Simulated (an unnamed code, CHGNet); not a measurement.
## How the lattice parameter a of fluorite SrF2 moves with the method

No measured value is used here.

```json
[
 {"level (code)": "CHGNet 0.3.0", "value (Å)": "5.860"},
 {"level (code)": "LDA (unnamed code)", "value (Å)": "5.663"},
 {"level (code)": "PBE (unnamed code)", "value (Å)": "5.857"},
 {"level (code)": "r²SCAN-D4 (unnamed code)", "value (Å)": "___"},
 {"level (code)": "Hartree–Fock (unnamed code)", "value (Å)": "5.878"}
]
```

Some entries are withheld; supply them.


- r²SCAN-D4 (unnamed code), value (Å): 5.780

Cutoffs and k meshes differ between the levels. The unnamed code's density-functional and Hartree–Fock values are scalar-relativistic unless marked +SOC, with PAW data made under PBE.

Machine-learned potentials (CHGNet 0.3.0) are trained on DFT data: a solid inside that data is no test of them.
